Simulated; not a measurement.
Output of an unnamed-code run (abridged):

```
WARN dft: RAYON_NUM_THREADS=1 ignored (pool sized by the plan → 1); use --threads N
basis.fft_grid_basis auto: the FFT boxes are laid along the combinations [[1, 0, -1], [0, 1, -1], [0, 0, 1]] of the cell's own vectors, 2.997, 2.997 and 5.191 …
Pseudopotentials: kind: paw
Pseudopotential: Co, paw, valence charge 17
Pseudopotential: O, paw, valence charge 6
Crystal: 4 atoms, lattice volume = 38.077 Å³
Basis set: ecut = 420 eV, 707 PW (Γ), FFT grids on a1−a3, a2−a3, a3, exchange–correlation on 48×48×72 points (8 copies of the dense FFT grid, shifted against one another)
Bands: 32, of which v1, the nominal top of the filled ones, is band 23 counted from 1 (22 counted from 0)
Symmetry: 6 space group operations
Space group: R3m (ITA 160), of the structure as read, at distance tolerance 3.4e-5 Å
Magnetic group: BNS 160.65 (UNI 1295), of the structure as read, at distance tolerance 3.4e-5 Å
k-points: 65 of 512 (time reversal used)
Initial density: superposition of atomic densities (chi_scale 0.1, normalization cell, long waves kept (reshape's long-wave potential 0.01 eV rms))
Starting moments: Σ|m| = 6 μB on 2 of 4 sites
Starting magnetic order: compensated ferrimagnet; no operation exchanges its spin sublattices
Initial wavefunctions: pseudopotential atomic-orbital guess
Eigensolver: davidson
Functional: x = pbe(κ = 0.804, μ = 0.2195149727645171), c = pbe(β = 0.06672455060314922)
SCF iter   1: F=—  HF=-11383.433990 eV  |F-HF|=—  |Δ(HF+E_count)|=         —  Δρ=1.14e-1 (↑1.14e-1 ↓1.14e-1)  dr2=1.14e1  dr2_m=8.39e-1  M=0.003 μB ∫|m|=4.577 μB  β_m=0.30  ethr=3.10e-3  ⟨swp⟩=5.4  Hψ=15393  notcnv=0  defer=41
Mixer restart at iter 1: flushing history
all-band conjugate gradients solve this SCF's bands
preconditioner: auto → Kerker (q_TF=auto, 2.816 Å⁻¹)
spin=Collinear: Kerker preconditioning applied to the charge; magnetization (m = ρ↑ − ρ↓) channel mixes plain (no charge-response kernel on spin).
SCF iter   2: F=—  HF=-11384.030373 eV  |F-HF|=—  |Δ(HF+E_count)|=   5.96e-1  Δρ=4.38e-2 (↑4.38e-2 ↓4.38e-2)  dr2=1.72e0  dr2_m=1.45e-1  M=-0.000 μB ∫|m|=4.954 μB  β_m=0.38  ethr=3.10e-3  ⟨swp⟩=3.9  Hψ=9435  notcnv=0  defer=260
SCF iter   3: F=—  HF=-11384.457388 eV  |F-HF|=—  |Δ(HF+E_count)|=   4.27e-1  Δρ=2.18e-2 (↑2.18e-2 ↓2.18e-2)  dr2=4.76e-1  dr2_m=3.55e-2  M=-0.001 μB ∫|m|=5.012 μB  β_m=0.56  ethr=3.10e-3  ⟨swp⟩=2.0  Hψ=5896  notcnv=0  defer=262
SCF iter   4: F=—  HF=-11384.489974 eV  |F-HF|=—  |Δ(HF+E_count)|=   3.26e-2  Δρ=8.32e-3 (↑8.23e-3 ↓8.32e-3)  dr2=3.34e-2  dr2_m=4.16e-3  M=-0.000 μB ∫|m|=5.090 μB  β_m=0.78  ethr=1.03e-3  ⟨swp⟩=2.0  Hψ=6086  notcnv=0  defer=262
SCF iter   5: F=—  HF=-11384.523681 eV  |F-HF|=—  |Δ(HF+E_count)|=   3.37e-2  Δρ=3.42e-3 (↑3.42e-3 ↓2.99e-3)  dr2=7.15e-3  dr2_m=1.12e-3  M=-0.005 μB ∫|m|=5.114 μB  β_m=0.89  ethr=7.27e-5  ⟨swp⟩=2.8  Hψ=7473  notcnv=0  defer=386
SCF iter   6: F=—  HF=-11384.525364 eV  |F-HF|=—  |Δ(HF+E_count)|=   1.68e-3  Δρ=2.15e-3 (↑2.15e-3 ↓2.00e-3)  dr2=3.06e-3  dr2_m=3.20e-4  M=0.008 μB ∫|m|=5.114 μB  β_m=0.83  ethr=1.55e-5  ⟨swp⟩=2.0  Hψ=6886  notcnv=0  defer=386
SCF iter   7: F=—  HF=-11384.525628 eV  |F-HF|=—  |Δ(HF+E_count)|=   2.63e-4  Δρ=1.69e-3 (↑1.22e-3 ↓1.69e-3)  dr2=1.13e-3  dr2_m=2.48e-4  M=-0.008 μB ∫|m|=5.112 μB  β_m=0.91  ethr=6.65e-6  ⟨swp⟩=2.2  Hψ=6726  notcnv=0  defer=386
   [... 10 lines left out ...]
SCF iter  18: F=—  HF=-11384.527330 eV  |F-HF|=—  |Δ(HF+E_count)|=   1.34e-7  Δρ=1.58e-5 (↑1.14e-5 ↓1.58e-5)  dr2=1.36e-7  dr2_m=3.48e-8  M=0.003 μB ∫|m|=5.110 μB  β_m=1.00  ethr=1.81e-10  ⟨swp⟩=2.0  Hψ=7220  notcnv=0  defer=388
SCF iter  19: F=—  HF=-11384.527330 eV  |F-HF|=—  |Δ(HF+E_count)|=   3.79e-8  Δρ=1.28e-5 (↑1.28e-5 ↓9.86e-6)  dr2=1.17e-7  dr2_m=1.77e-8  M=0.003 μB ∫|m|=5.110 μB  β_m=1.00  ethr=1.81e-10  ⟨swp⟩=2.0  Hψ=7039  notcnv=0  defer=388
SCF iter  20: F=—  HF=-11384.527330 eV  |F-HF|=—  |Δ(HF+E_count)|=   1.70e-9  Δρ=6.43e-6 (↑6.43e-6 ↓2.80e-6)  dr2=1.95e-8  dr2_m=1.63e-9  M=0.003 μB ∫|m|=5.110 μB  β_m=0.80  ethr=1.81e-10  ⟨swp⟩=2.4  Hψ=6627  notcnv=0  defer=388
SCF iter  21: F=—  HF=-11384.527330 eV  |F-HF|=—  |Δ(HF+E_count)|=   4.31e-9  Δρ=2.80e-6 (↑2.80e-6 ↓9.57e-7)  dr2=2.81e-9  dr2_m=6.83e-10  M=0.003 μB ∫|m|=5.110 μB  β_m=0.90  ethr=4.25e-11  ⟨swp⟩=2.3  Hψ=5913  notcnv=0  defer=388
SCF iter  22: F=—  HF=-11384.527330 eV  |F-HF|=—  |Δ(HF+E_count)|=   2.73e-9  Δρ=1.30e-5 (↑1.30e-5 ↓1.19e-5)  dr2=1.36e-7  dr2_m=2.57e-8  M=0.003 μB ∫|m|=5.110 μB  β_m=0.95  ethr=6.11e-12  ⟨swp⟩=1.4  Hψ=4611  notcnv=0  defer=388
SCF iter  23: F=-11384.527330 eV  HF=-11384.527330 eV  |F-HF|=1.05e-8  |Δ(HF+E_count)|=   1.93e-9  Δρ=3.82e-6 (↑3.82e-6 ↓3.40e-6)  dr2=1.15e-8  dr2_m=2.11e-9  M=0.003 μB ∫|m|=5.110 μB  ethr=6.11e-12  ⟨swp⟩=7.0  Hψ=15045  notcnv=0
SCF 1 converged in 23 iterations: F = -11384.527330 eV  dr2 = 1.15e-8
SCF converged after 23 iterations
Magnetization: 0.0032 μB (23.0016 up, 22.9984 down)
Absolute magnetization: 5.1118 μB (∫|ρ↑−ρ↓|, with the PAW one-centre terms)
Spin contamination: 2.4727 ħ² per cell (⟨S²⟩ above its minimum at these occupations)
Per-site moments (μB) at R_I (Å): [(2.358951060891861, 0.8624892343585241), (-2.366211544113282, 0.874231875), (-0.010450412192374248, 0.874231875), (0.010954089545804123, 0.8624892343585241)]
Free energy (F): -11384.527330 eV
Harris-Foulkes:  -11384.527330 eV  (|F-HF|=1.05e-8)
Internal energy: -11384.470253 eV  (E = F + TS)
E sigma→0 (E₀):  -11384.498791 eV
Entropy (-TS):   -0.057076 eV (-14.269 meV/atom)
Fermi energy:    14.161710 eV
--- Per-component energies (eV) ---
  E_band       = -597.782274
  E_kinetic    = 911.520423
  E_local      = -6463.989725  (includes V_loc(G=0)·N_el)
  E_nonlocal   = 988.963553
  E_hartree    = 2794.759696
  E_xc         = -321.515210
  E_vxc        = -411.992457  (∫ρ·V_xc dr)
  E_paw        = -3478.883551  (= ΣΔE_a)
  E_vpaw       = -1211.804641  (= ΣTr[D̂ρ^β])
  E_aug_tail   = 0.001466  (compensation charges beyond the density's cutoff)
  E_ewald      = -5815.326905
  E_smearing   = -0.057076  (= −TS)
  E_closure    = 0.000000  (closes the sum)
  Σ components = -11384.527330   (vs F -11384.527330, Δ=0.00e0)
--- Forces (eV/Å), atoms counted from 1 ---
  atom   1  Co    -0.31524323    -0.31524323    -0.31524323
  atom   2  Co     0.17044966     0.17044966     0.17044966
  atom   3  O      0.07005751     0.07005751     0.07005751
  atom   4  O      0.07474085     0.07474085     0.07474085
  max |Σ_I F_I| component: 4.79e-6 eV/Å
--- Stress (GPa, compression-positive) ---
       -1.080041       3.404311       3.404311
        3.404311      -1.080041       3.404311
        3.404311       3.404311      -1.080041
  P = ⅓ Tr σ = -1.0800 GPa (-10.800 kbar)
  The stress holds the Pulay correction. Without it, at fixed plane waves, as pw.x and ABINIT print it: P = -1.6398 GPa
--- Band table (eV; the first three rows and the last of 130) ---
  k-point 0 ↑: bands = ["-82.5489", "-79.6107", "-46.0153", "-45.7233", "-45.7233", "-43.0252", "-42.9187", "-42.9187", "-6.0803", "-4.7459", "6.0523", "8.5295", "8.5295", "11.0516", "11.1208", "11.1208", "11.4496", "11.6122", "11.6122", "12.2790", [...]
  k-point 1 ↑: bands = ["-82.5485", "-79.6102", "-46.0146", "-45.7278", "-45.7244", "-43.0245", "-42.9241", "-42.9201", "-5.9319", "-4.7241", "6.3162", "8.4250", "8.5725", "9.8436", "10.5588", "10.5950", "11.4373", "11.8569", "11.9658", "12.4077", [...]
  k-point 2 ↑: bands = ["-82.5476", "-79.6092", "-46.0131", "-45.7386", "-45.7272", "-43.0227", "-42.9368", "-42.9232", "-5.5533", "-4.6645", "6.9635", "7.9898", "8.4213", "8.6597", "9.7434", "9.9913", "11.3740", "12.0753", "12.1114", "12.7610", [...]
  k-point 64 ↓: bands = ["-82.5440", "-79.6120", "-45.9863", "-45.7302", "-45.7302", "-43.0369", "-42.9153", "-42.9153", "-5.6171", "-5.3143", "7.8569", "8.2126", "8.9729", "8.9729", "9.9263", "9.9263", "11.6801", "11.6801", "11.7065", "13.4010", [...]
```

The structure:

```
CELL_PARAMETERS angstrom
      4.23870     2.11935     2.11935
      2.11935     4.23870     2.11935
      2.11935     2.11935     4.23870
ATOMIC_POSITIONS crystal
  Co 0.00341 0.00341 0.00341
  Co 0.50000 0.50000 0.50000
  O  0.25000 0.25000 0.25000
  O  0.75000 0.75000 0.75000
```
Moments meant for the start (each program seeds them in its own way; μB, in the order of the atoms Co Co O O): 3.0 -3.0 0.0 0.0.

### Question
What input produced this log?

### Answer
Other spellings and defaults could give the same log, and not every line can be read from it. The input that was run (DFT, PBE, plane waves, PAW files):

Unnamed-code input:
```yaml
# CoO
crystal:
  lattice:
    - [4.23870000, 2.11935000, 2.11935000]
    - [2.11935000, 4.23870000, 2.11935000]
    - [2.11935000, 2.11935000, 4.23870000]
  atoms:
    - { symbol: Co, position: [0.00340500, 0.00340500, 0.00340500], spin: 3.0 }
    - { symbol: Co, position: [0.50000000, 0.50000000, 0.50000000], spin: -3.0 }
    - { symbol: O, position: [0.25000000, 0.25000000, 0.25000000] }
    - { symbol: O, position: [0.75000000, 0.75000000, 0.75000000] }
basis:
  ecutwfc: 420.0
kpoints:
  mp_grid: { grid: [8, 8, 8] }
hamiltonian:
  xc: pbe
  pseudopotentials: { paw: { folder: ./paw }, kind: paw }
magnetization:
  spin_polarized: true
scf:
  occupations: { method: fermi_dirac, width: 0.05 }
output:
  forces: true
  eigenvalues: true
  stress: true
```

The starting cell has typed, rounded lattice constants, without a prior relaxation at this level. Its lattice was rescaled by up to half a per cent. One atom was moved a little off its site on purpose. The magnetic order is the one reached from the typed start; others were not searched systematically. The unnamed code's pressure includes its estimate of the finite-basis (Pulay) stress. Without the estimate this run gives -1.64 GPa.

The unnamed code is a first-principles code.
